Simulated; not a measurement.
Starting structure for Pt on the 1x1 (10-10) surface of wurtzite GaN (cut with top plane Ga + N), one in a 2x1 cell, started at the site 'top Ga'.

Host crystal: wurtzite GaN, with a band gap (PBE, scalar-relativistic without spin-orbit coupling).

```yaml
crystal:
  lattice:
    - [6.43695, 0.00000, 0.00000]
    - [0.00000, 5.24310, 0.00000]
    - [0.00000, 0.00000, 28.50000]
  atoms:
    - { symbol: Ga, position: [0.25000, 0.02811, 0.34683] }
    - { symbol: Ga, position: [0.75000, 0.02811, 0.34683] }
    - { symbol: N, position: [0.25000, 0.37330, 0.33765] }
    - { symbol: N, position: [0.75000, 0.37330, 0.33765] }
    - { symbol: Ga, position: [0.00000, 0.49269, 0.36591] }
    - { symbol: Ga, position: [0.50000, 0.49269, 0.36591] }
    - { symbol: N, position: [0.00000, 0.86834, 0.36879] }
    - { symbol: N, position: [0.50000, 0.86834, 0.36879] }
    - { symbol: Ga, position: [0.00000, 0.00004, 0.43656] }
    - { symbol: Ga, position: [0.50000, 0.00004, 0.43656] }
    - { symbol: N, position: [0.00000, 0.37432, 0.43473] }
    - { symbol: N, position: [0.50000, 0.37432, 0.43473] }
    - { symbol: Ga, position: [0.25000, 0.49484, 0.46645] }
    - { symbol: Ga, position: [0.75000, 0.49484, 0.46645] }
    - { symbol: N, position: [0.25000, 0.87236, 0.46737] }
    - { symbol: N, position: [0.75000, 0.87236, 0.46737] }
    - { symbol: Ga, position: [0.25000, 0.99484, 0.53355] }
    - { symbol: Ga, position: [0.75000, 0.99484, 0.53355] }
    - { symbol: N, position: [0.25000, 0.37236, 0.53263] }
    - { symbol: N, position: [0.75000, 0.37236, 0.53263] }
    - { symbol: Ga, position: [0.00000, 0.50004, 0.56344] }
    - { symbol: Ga, position: [0.50000, 0.50004, 0.56344] }
    - { symbol: N, position: [0.00000, 0.87432, 0.56527] }
    - { symbol: N, position: [0.50000, 0.87432, 0.56527] }
    - { symbol: Ga, position: [0.00000, 0.99269, 0.63409] }
    - { symbol: Ga, position: [0.50000, 0.99269, 0.63409] }
    - { symbol: N, position: [0.00000, 0.36834, 0.63121] }
    - { symbol: N, position: [0.50000, 0.36834, 0.63121] }
    - { symbol: Ga, position: [0.25000, 0.52811, 0.65317] }
    - { symbol: Ga, position: [0.75000, 0.52811, 0.65317] }
    - { symbol: N, position: [0.25000, 0.87330, 0.66235] }
    - { symbol: N, position: [0.75000, 0.87330, 0.66235] }
    - { symbol: Pt, position: [0.25000, 0.52811, 0.74586] }
```

All values below come from PBE (plane waves to 420 eV, PAW).

Set-up: 33 atoms, 9.3 Å thick at the start under the adsorbate (thin: gaps and levels are the slab's own); mesh 3x4x1; 0.01 eV smearing; dipole correction on; 16 atoms held, the rest relaxed; held to the start's symmetry, so lower structures may exist; spin-polarised, no spin-orbit, no U, no dispersion correction. Held atoms (counted from 1): 1, 2, 3, 4, 5, 6, 7, 8, 9, 10, 11, 12, 13, 14, 15, 16.

Q: Which atoms move most when this structure relaxes, how far, and what energy is gained?

A: the energy falls by 2.11 eV. The run ends with a moment of 0.0 μB a cell. At the end it is bonded to Ga + N. In PBE it is, or lies within 0.03 eV of, the lowest of the starts that converged. Moves over a fifth of the largest (Å, atoms counted from 1):

| atom | Δx | Δy | Δz |
|---|---|---|---|
| Pt33 | 0.00 | 1.28 | -0.56 |

Path of the relaxation:

```tsv
step	E − E_final (eV)
1	2.110
2	1.623
4	0.903
5	0.480
6	0.211
7	0.062
10	0.001
11	0.000
```
